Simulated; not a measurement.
A 32-atom cell of (Ga,In)P started in the zinc blende structure, site fractions Ga 0.750, In 0.250, short-range order -0.06 among the nearest mixed sites (0 is random, a negative value favours unlike neighbours), space group P1 at the end. The mixed sublattice has 16 sites.

The mixing enthalpy is taken against the end members in the zinc blende type, relaxed in the same cell and mesh.

Method: PBE (plane waves to 420 eV, PAW). Scalar-relativistic, without spin–orbit coupling; PBE gaps are too small against experiment. Its k-point mesh 3×3×3, Fermi–Dirac width 0.01 eV.

```csv
cell,energy at zero smearing (eV)
GaP,-72632.950
InP,-101664.125
Ga3InP4,-79890.253
```

Work out the mixing enthalpy per mixed site and the interaction parameter Ω of a regular solution.

With x = 4/16 of the second end member, ΔH = [-79890.253 − 12/16 × (-72632.950) − 4/16 × (-101664.125)] / 16 = 30.7 meV against the separate end members. Ω = ΔH / x(1 − x) = 164 meV, which puts the top of the miscibility gap of this model at Ω / 2k = 950 K.
